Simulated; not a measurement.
## Response to strain in ZnSe

The reference is ZnSe in the zinc blende structure (space group F-43m, No. 216; a = 5.7330 Å). Axes: x, y, z lie along the cube axes.

Strains are applied to the cell and any free atomic positions relax; under biaxial strain the out-of-plane vector relaxes too.

The values are results of an electronic-structure code, PBE, PAW, cutoff 420 eV, no spin-orbit coupling, not measurements.

Notes on the quantities. pressure: mean of the normal stresses, compression positive.

```json
[
 {"change": "base", "pressure": "0.00 GPa", "electron mass": "0.090 mₑ (at Γ)", "ratio −ε⊥/ε∥": "–"},
 {"change": "biaxial strain −2.50 %, plane normal [001], relaxed out of plane", "pressure": "1.33 GPa", "electron mass": "0.097 mₑ out of plane, 0.091 mₑ in plane (at Γ)", "ratio −ε⊥/ε∥": "1.11"},
 {"change": "biaxial strain −1.50 %, plane normal [001], relaxed out of plane", "pressure": "0.77 GPa", "electron mass": "0.092 mₑ (at Γ)", "ratio −ε⊥/ε∥": "1.12"},
 {"change": "biaxial strain −1.00 %, plane normal [001], relaxed out of plane", "pressure": "0.51 GPa", "electron mass": "0.091 mₑ (at Γ)", "ratio −ε⊥/ε∥": "1.12"},
 {"change": "biaxial strain −0.50 %, plane normal [001], relaxed out of plane", "pressure": "0.25 GPa", "electron mass": "0.090 mₑ (at Γ)", "ratio −ε⊥/ε∥": "–"},
 {"change": "biaxial strain +0.50 %, plane normal [001], relaxed out of plane", "pressure": "-0.24 GPa", "electron mass": "0.089 mₑ (at Γ)", "ratio −ε⊥/ε∥": "–"},
 {"change": "biaxial strain +1.00 %, plane normal [001], relaxed out of plane", "pressure": "___", "electron mass": "___", "ratio −ε⊥/ε∥": "1.15"},
 {"change": "biaxial strain +1.50 %, plane normal [001], relaxed out of plane", "pressure": "-0.70 GPa", "electron mass": "0.087 mₑ (at Γ)", "ratio −ε⊥/ε∥": "1.15"},
 {"change": "biaxial strain +2.50 %, plane normal [001], relaxed out of plane", "pressure": "-1.14 GPa", "electron mass": "0.081 mₑ out of plane, 0.086 mₑ in plane (at Γ)", "ratio −ε⊥/ε∥": "1.16"},
 {"change": "biaxial strain +3.00 %, plane normal [001], relaxed out of plane", "pressure": "-1.34 GPa", "electron mass": "0.079 mₑ out of plane, 0.086 mₑ in plane (at Γ)", "ratio −ε⊥/ε∥": "1.16"}
]
```

Q: Complete the table.

A: 
- biaxial strain +1.00 %, plane normal [001], relaxed out of plane, pressure: -0.48 GPa
- biaxial strain +1.00 %, plane normal [001], relaxed out of plane, electron mass: 0.088 mₑ (at Γ)

The levels and masses belong to the bands next to the band gap. Effective masses come from finite differences of ±0.01 Å⁻¹. Whether these cells are dynamically stable was not tested.
